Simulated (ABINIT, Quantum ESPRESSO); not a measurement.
An ABINIT input for a self-consistent single point of CaAlSiH (P1, 4 atoms in the cell) (DFT, PBEsol, plane waves, norm-conserving pseudopotentials (PseudoDojo nc-sr-04 PBEsol standard)):

```
# CaAlSiH, PseudoDojo nc-sr-04 PBEsol standard
pp_dirpath "./"
pseudos "Ca.upf, Al.upf, Si.upf, H.upf"
acell 4.0604140000 4.0604142824 4.6042650000 Angstrom
rprim
         1.0000000000    0.0000000000    0.0000000000
        -0.4999999652    0.8660254239    0.0000000000
         0.0000000000    0.0000000000    1.0000000000
natom 4
ntypat 4
znucl 20 13 14 1
typat 1 2 3 4
xcart
         2.0132527413    3.5129090944    4.5971928490
         2.0491569521    1.1576623852    2.1118796659
        -0.0075523700    2.3472749806    2.6117002573
         2.0357657068    1.1871370344    0.3790323033
      Angstrom
ecut 36
occopt 3
tsmear 0.02 eV
nband 14
kptopt 1
ngkpt 8 8 6
nshiftk 1
shiftk 0 0 0
nstep 100
tolvrs 1.0e-11
prtwf 0
prtden 0
```

### Question
Translate this input to Quantum ESPRESSO.

### Answer
One input that does it (others would too):

```fortran
&control
   calculation = 'scf',
   prefix = 'scf',
   outdir = './out',
   pseudo_dir = './',
   tprnfor = .true.,
   tstress = .true.,
/
&system
   ibrav = 0,
   nat = 4,
   ntyp = 4,
   ecutwfc = 40,
   ecutrho = 200,
   occupations = 'smearing',
   smearing = 'fd',
   degauss = 0.00147,
/
&electrons
   conv_thr = 1.0d-10,
/
ATOMIC_SPECIES
Ca    40.0780  ca_pbesol_v1.uspp.F.UPF
Al    26.9815  al_pbesol_v1.uspp.F.UPF
Si    28.0850  si_pbesol_v1.uspp.F.UPF
H      1.0080  h_pbesol_v1.4.uspp.F.UPF
CELL_PARAMETERS angstrom
   4.0604140000     0.0000000000     0.0000000000
  -2.0302070000     3.5164220000     0.0000000000
   0.0000000000     0.0000000000     4.6042650000
ATOMIC_POSITIONS crystal
Ca   -0.0046750000   -0.0009990000    0.9984640000
Al    0.6692750000    0.3292160000    0.4586790000
Si    0.3318990000    0.6675180000    0.5672350000
H     0.6701680000    0.3375980000    0.0823220000
K_POINTS automatic
8 8 6  0 0 0
```

Basis, cutoffs, solver keys and any potentials are the target program's own. This input uses DFT, PBEsol, plane waves, GBRV 1.5 ultrasoft (PBESOL) pseudopotentials.

The starting cell comes from a database of computed structures (which also holds hypothetical and non-ambient phases and stackings), without a prior relaxation at this level. Its atoms were displaced at random from the sites of space group no. 156. For this run, on top of that: lattice scaled by 0.98.
